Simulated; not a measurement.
Consider WSe₂ in the 2H-MoS2 type structure (space group P6_3/mmc, No. 194; a = 3.2304 Å, c = 12.4106 Å; layered, stacked along the Cartesian z axis).

It is then changed as follows: the layers are restacked (one layer a cell, next layer not shifted, start P-6m2; a/√3 is a third of the long diagonal of a hexagonal layer's cell, and shifts in brackets are in units of the in-plane vectors) and relaxed.

Levels (PAW, earlier PAW set): PBEsol-D3(BJ) (420 eV, without spin-orbit coupling); r2SCAN (500 eV, no spin-orbit coupling); HSE06 (420 eV, no spin-orbit coupling); PBEsol+SOC (420 eV, spin-orbit coupling included).

One geometry, relaxed with PBEsol-D3(BJ), under each level:

| level | band gap | hole mass |
|---|---|---|
| PBEsol-D3(BJ) | 1.13 eV | – |
| r2SCAN | 1.29 eV | 0.66 mₑ along k, 1.5 mₑ across (at A) |
| HSE06 | 1.67 eV | – |
| PBEsol+SOC | 0.82 eV | 1.3 mₑ along c, 0.37 mₑ across (at H) |

Single points use the geometry relaxed with PBEsol-D3(BJ). HSE06 gaps are upper bounds (no full band path). The spin-orbit shifts are approximate. Spin-orbit coupling, missing from the scalar runs, can matter with W. Effective masses come from finite differences of ±0.01 Å⁻¹. Along k means along the line from Γ to the band edge. Stability against distortions was not tested.
